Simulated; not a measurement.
Consider the energy change on adding 3 Br to slab B from Br (Cmce). Reaction: cell B + 3 Br (Cmce) → cell A. The sign is products less reactants.

Cell A: a slab of Si (diamond, Fd-3m) cut along (100), 36 atoms, square cell of 7.67 Å (58.8 Å²), symmetry Pmm2 within 0.02 Å, 9.8 Å thick under 16 Å of vacuum, in-plane vectors held at the crystal's; planes from bottom to top: H8 | Si4 × 6 | Br4, its two faces unlike (dipole correction applied); added, foreign or displaced atoms, above the top plane and below the bottom plane: two times Si2Br2 bound through Si to 2 Si at 2.34 Å; eight times H bound to 1 Si at 1.48 Å; against B it holds 3 Br more, on a cell with four atoms a plane; spin state with PBE: run without spin, k-point mesh 3×3×1.
```
CELL_PARAMETERS angstrom
      7.66708     0.00000     0.00000
      0.00000     7.66708     0.00000
      0.00000     0.00000    25.61649
ATOMIC_POSITIONS crystal
  Si 0.00000 0.99061 0.34788
  Si 0.00000 0.50939 0.34788
  Si 0.50000 0.99061 0.34788
  Si 0.50000 0.50939 0.34788
  Si 0.25000 0.98988 0.40004
  Si 0.25000 0.51012 0.40004
  Si 0.75000 0.98988 0.40004
  Si 0.75000 0.51012 0.40004
  Si 0.25000 0.25000 0.44799
  Si 0.25000 0.75000 0.45734
  Si 0.75000 0.25000 0.44799
  Si 0.75000 0.75000 0.45734
  Si 0.00000 0.25000 0.49984
  Si 0.00000 0.75000 0.51093
  Si 0.50000 0.25000 0.49984
  Si 0.50000 0.75000 0.51093
  Si 0.00000 0.01288 0.55820
  Si 0.00000 0.48712 0.55820
  Si 0.50000 0.01288 0.55820
  Si 0.50000 0.48712 0.55820
  Si 0.25000 0.09300 0.60513
  Si 0.25000 0.40700 0.60513
  Si 0.75000 0.09300 0.60513
  Si 0.75000 0.40700 0.60513
  H  0.00000 0.15304 0.31696
  H  0.00000 0.85612 0.30661
  H  0.00000 0.64388 0.30661
  H  0.00000 0.34696 0.31696
  H  0.50000 0.15304 0.31696
  H  0.50000 0.85612 0.30661
  H  0.50000 0.64388 0.30661
  H  0.50000 0.34696 0.31696
  Br 0.25000 0.99684 0.68732
  Br 0.25000 0.50316 0.68732
  Br 0.75000 0.99684 0.68732
  Br 0.75000 0.50316 0.68732
```

Cell B: a slab of Si (diamond, Fd-3m) cut along (100), 33 atoms, square cell of 7.67 Å (58.8 Å²), symmetry Pm within 0.02 Å, 10.0 Å thick under 15 Å of vacuum, in-plane vectors held at the crystal's; planes from bottom to top: H4 | Si4H4 | Si4 × 5 | Br, its two faces unlike (dipole correction applied); added, foreign or displaced atoms, above the top plane and below the bottom plane and within the planes: Si2Br bound through Si to 2 Si at 2.33 Å; Si2 bound through Si to 2 Si at 2.33 Å; six times H bound to 1 Si at 1.50 Å; two times H bound to 1 Si at 1.51 Å; spin state with PBE: net moment 1.0 μB a cell, k-point mesh 3×3×1.
```yaml
crystal:
  lattice:
    - [7.66708, 0.00000, 0.00000]
    - [0.00000, 7.66708, 0.00000]
    - [0.00000, 0.00000, 25.25403]
  atoms:
    - { symbol: Si, position: [0.99881, 0.98587, 0.35252] }
    - { symbol: Si, position: [0.00012, 0.49513, 0.35280] }
    - { symbol: Si, position: [0.50119, 0.98587, 0.35252] }
    - { symbol: Si, position: [0.49988, 0.49513, 0.35280] }
    - { symbol: Si, position: [0.25000, 0.03495, 0.40247] }
    - { symbol: Si, position: [0.25000, 0.55048, 0.40261] }
    - { symbol: Si, position: [0.75000, 0.03188, 0.40391] }
    - { symbol: Si, position: [0.75000, 0.54283, 0.40331] }
    - { symbol: Si, position: [0.25000, 0.29238, 0.45135] }
    - { symbol: Si, position: [0.25000, 0.79234, 0.46074] }
    - { symbol: Si, position: [0.75000, 0.28764, 0.45382] }
    - { symbol: Si, position: [0.75000, 0.78532, 0.46048] }
    - { symbol: Si, position: [0.00359, 0.27824, 0.50465] }
    - { symbol: Si, position: [0.99925, 0.78471, 0.51565] }
    - { symbol: Si, position: [0.49641, 0.27824, 0.50465] }
    - { symbol: Si, position: [0.50075, 0.78471, 0.51565] }
    - { symbol: Si, position: [0.99053, 0.04631, 0.56491] }
    - { symbol: Si, position: [0.00699, 0.52051, 0.56409] }
    - { symbol: Si, position: [0.50947, 0.04631, 0.56491] }
    - { symbol: Si, position: [0.49301, 0.52051, 0.56409] }
    - { symbol: Si, position: [0.25000, 0.11400, 0.60963] }
    - { symbol: Si, position: [0.25000, 0.42814, 0.61198] }
    - { symbol: Si, position: [0.75000, 0.10550, 0.62132] }
    - { symbol: Si, position: [0.75000, 0.39425, 0.59465] }
    - { symbol: H, position: [0.99572, 0.06311, 0.29814] }
    - { symbol: H, position: [0.99882, 0.79211, 0.34391] }
    - { symbol: H, position: [0.99665, 0.55607, 0.29651] }
    - { symbol: H, position: [0.00407, 0.29889, 0.34948] }
    - { symbol: H, position: [0.50428, 0.06311, 0.29814] }
    - { symbol: H, position: [0.50118, 0.79211, 0.34391] }
    - { symbol: H, position: [0.50335, 0.55607, 0.29651] }
    - { symbol: H, position: [0.49593, 0.29889, 0.34948] }
    - { symbol: Br, position: [0.25000, 0.99997, 0.69209] }
```

Reference: Br (Cmce), 4 atoms in the cell, k-point mesh 10×10×4 on the run's own vectors. Conventional cell: a = 6.9814 Å, b = 4.1470 Å, c = 8.5786 Å, α = β = γ = 90.00°.

All numbers come from an electronic-structure code, plane waves with PAW, the program's default PAW set, cutoff 420 eV, 500 eV for r2SCAN. The structures are at rest with PBE+D3(BJ), within the held lattices; other levels are single points on them. HSE06 runs on coarser k-point meshes, mended by the PBE difference between the two meshes. Neutral cells; Fermi-Dirac smearing of at most 0.05 eV in the solids, energies taken to zero width. The lattices are those relaxed with PBE+D3(BJ), so at other levels the solids can be strained, which adds to the spread. Larger cells are relaxed from a start prepared with the learned potential CHGNet, on a coarser mesh till forces fall under 0.03 eV/Å, which some starts already meet. A dispersion term (D3(BJ), or D4 for r2SCAN) was computed beside these levels and is taken off wherever the name lacks it. The PAW files were made for PBE and serve at the other functionals too. Space groups of crystals are read within 0.01 Å. Nuclei at rest; no vibrational terms. No structure search was made; lower ones may exist. Spin states are those reached from the starting moments, not proven ground states. No correction for cell size. Cell A has symmetry Pmm2 within 0.02 Å and got no random move, so less symmetric positions, which may lie lower, weren't tried. The SiH2 groups on the bottom face stand upright in cell A, held so by symmetry and crowding their neighbours' H, but are canted in cell B. The energy change therefore includes this rearrangement of the bottom face and isn't that of binding Br alone; with canted groups in cell A too it would probably be more negative. Cell B has symmetry Pm within 0.02 Å and got no random move, so less symmetric positions, which may lie lower, weren't tried.

Predict the value from PBE+D3(BJ).

-5.31 eV, for cell B + 3 Br (Cmce) → cell A.

What do the other levels give, and how wide is the spread?


```csv
Method,value (eV),less PBE+D3(BJ)
PBE,-5.42,-0.11
r2SCAN,-5.93,-0.62
r2SCAN+D4,-5.90,-0.59
HSE06,-6.17,-0.86
```

The levels shown span 0.86 eV, from HSE06 (-6.17) to PBE+D3(BJ) (-5.31).
